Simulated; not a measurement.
## Response to strain in ZnF2

Start from ZnF$_{2}$ in the rutile structure (space group P4_2/mnm, No. 136; a = 4.717 Å, c = 3.129 Å). Axes: x, y, z lie along a, b, c of the conventional cell.

Strains are applied to the cell and any free atomic positions relax; under biaxial strain the out-of-plane vector relaxes too.

Computed with PBEsol, scalar-relativistic without spin-orbit coupling.

| variant | electron mass | band gap | ratio −ε⊥/ε∥ |
|---|---|---|---|
| base | 0.40 mₑ along c, 0.44 mₑ across (at Γ) | 3.45 eV | – |
| biaxial strain −3.00 %, plane normal [001], relaxed out of plane | 0.40 mₑ out of plane, 0.43 mₑ in plane (at Γ) | 3.40 eV | 1.04 |
| biaxial strain −2.40 %, plane normal [001], relaxed out of plane | 0.40 mₑ out of plane, 0.43 mₑ in plane (at Γ) | 3.40 eV | 1.02 |
| biaxial strain −1.80 %, plane normal [001], relaxed out of plane | 0.40 mₑ out of plane, 0.44 mₑ in plane (at Γ) | 3.41 eV | 1.00 |
| biaxial strain −1.20 %, plane normal [001], relaxed out of plane | 0.40 mₑ out of plane, 0.44 mₑ in plane (at Γ) | 3.42 eV | 0.98 |
| biaxial strain −0.60 %, plane normal [001], relaxed out of plane | 0.40 mₑ out of plane, 0.44 mₑ in plane (at Γ) | 3.44 eV | – |

Masses are band curvatures over ±0.01 Å⁻¹ around the edge. Stability against distortions was not tested.
